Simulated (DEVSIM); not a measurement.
System: illuminated InP p-on-n cell, one wavelength, at 300 K.

Layer 1 from the left is InP, thickness (μm) 0.360, Na (cm⁻³) 2.1e18, τn (s) 1.8e-9, τp (s) 7.5e-11, absorption coefficient (cm⁻¹) 52000. Layer 2 from the left is InP, thickness (μm) 2.10, Nd (cm⁻³) 4.1e15, τn (s) 3e-9, τp (s) 3e-9, absorption coefficient (cm⁻¹) 52000.

Left contact: ohmic, minority electron recombination velocity 5e5 cm/s. Right contact: ohmic, minority hole recombination velocity 6e5 cm/s. Voltage is applied to the left contact. Recombination: SRH at mid-gap, radiative, Auger. Light enters at the left, 2.6e18 photons cm⁻² s⁻¹, one pass, no reflection. Mobility is μmin + (μ − μmin)/(1 + (N/Nref)^α).

This is a model device: material constants are rounded textbook-type values typed into the input, and sizes, dopings and lifetimes were drawn at random. Values at 300 K.

InP: gap (eV) 1.344, affinity (eV) 4.38, permittivity 12.5, Nc (cm⁻³) 5.7e17, Nv (cm⁻³) 1.1e19, μn (cm²/Vs) 5200, μp (cm²/Vs) 170, μn,min 400, μp,min 10, Nref,n 3e17, Nref,p 4.9e17, αn 0.47, αp 0.62, B (cm³/s) 1.2e-10, Cn (cm⁶/s) 9e-31, Cp (cm⁶/s) 9e-31.

DEVSIM, 1D drift-diffusion, Boltzmann statistics, complete ionisation; no tunnelling, impact ionisation, image-force lowering or self-heating.

Task: What does the simulation give for the share of generated pairs collected at short circuit, the fill factor, the potential step across the device at zero bias?

Result: share of generated pairs collected at short circuit 0.839; fill factor 0.84; potential step across the device at zero bias 1.174 V.
